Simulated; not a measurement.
O interstitial started as a split pair with O in HfSiO4 (I4_1/amd) (the name describes the start): one set of geometries, relaxed with PBE, evaluated (PAW, plane waves to 420 eV, 500 eV under r2SCAN) with PBE, r2SCAN.

Set-up: 96-site cell; 2×2×2 shifted k-points; start: split with O; charged states image-corrected; no spin–orbit coupling; not converged in cell size; relaxed from one start, so a lower configuration may exist; flagged in the runs: a host whose relaxation on this sampling wasn't shown to rest, a strain field that reaches the edge of the cell.

| quantity | PBE | r2SCAN |
|---|---|---|
| host gap (eV) | 5.31 | [?] |
| ε(0/−1) above the VBM (eV) | 2.08 | [?] |
| neutral formation energy against O2 molecule in a box (eV) | 2.61 | [?] |
| largest moment on one atom at charge −1 (μB) | 0.39 | [?] |

Q: Given the lower rungs, what does r2SCAN give?

A: 
- host gap (eV), r2SCAN: 5.87
- ε(0/−1) above the VBM (eV), r2SCAN: 2.39
- neutral formation energy against O2 molecule in a box (eV), r2SCAN: 2.51
- largest moment on one atom at charge −1 (μB), r2SCAN: 0.42

The program is a quantum-chemistry and plane-wave code.
